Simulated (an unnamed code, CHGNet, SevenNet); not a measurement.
# How the volume per atom of SrTiO3 (I4/mcm, No. 140, 10 atoms in the cell; start mp-4651) moves with the method

No measured value is used here.

```csv
level (code),value (Å³/atom)
CHGNet 0.3.0,12.26
SevenNet-0,12.25
SevenNet-l3i5,12.25
PBEsol (unnamed code),[?]
r²SCAN (unnamed code),11.92
```

Problem. Some entries are withheld; supply them.

Solution. 
- PBEsol (unnamed code), value (Å³/atom): 11.76

CHGNet 0.3.0, SevenNet-0, SevenNet-l3i5, PBEsol, r²SCAN: the relaxation could not lower the start's symmetry, so the cell can be a saddle point above a distorted one. The unnamed code's density-functional and Hartree–Fock values are scalar-relativistic unless marked +SOC, with PAW data made under PBE.

Machine-learned potentials (CHGNet 0.3.0, SevenNet-0, SevenNet-l3i5) are trained on DFT data: a solid inside that data is no test of them.

A start named mp-… is a Materials Project structure, which need not be a measured phase.
